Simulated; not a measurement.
## CsPbBr3: response to strain

Consider CsPbBr₃ in the cubic perovskite structure (space group Pm-3m, No. 221; a = 6.003 Å). Axes: x, y, z lie along the cube axes.

Strains are applied to the cell and any free atomic positions relax; under biaxial strain the out-of-plane vector relaxes too.

The values are results of plane-wave PAW DFT at the PBE level (unnamed code 420 eV), scalar-relativistic without spin-orbit coupling, not measurements.

```csv
"biaxial strain, plane normal [001], relaxed out of plane (%)",out-of-plane strain (%)
-3,1.00
-2.4,?
-1.8,0.58
-1.2,0.38
-0.6,0.19
0,0.00
```

### Question
Fit ε⊥ = −νε + γε² (strains in %) to the rows shown and predict the withheld row.

### Answer
Least squares on the printed values gives ν = 0.31 (the biaxial Poisson response) and γ = 0.009 (largest residual 0.00 %); this predicts 0.79 %, and the run gives 0.79 %, in agreement.

Stability against distortions was not tested. Many cubic perovskites are stable only at high temperature; tilts and polar distortions were not tested. This is not the structure that CsPbBr3 has at room temperature and ambient pressure.
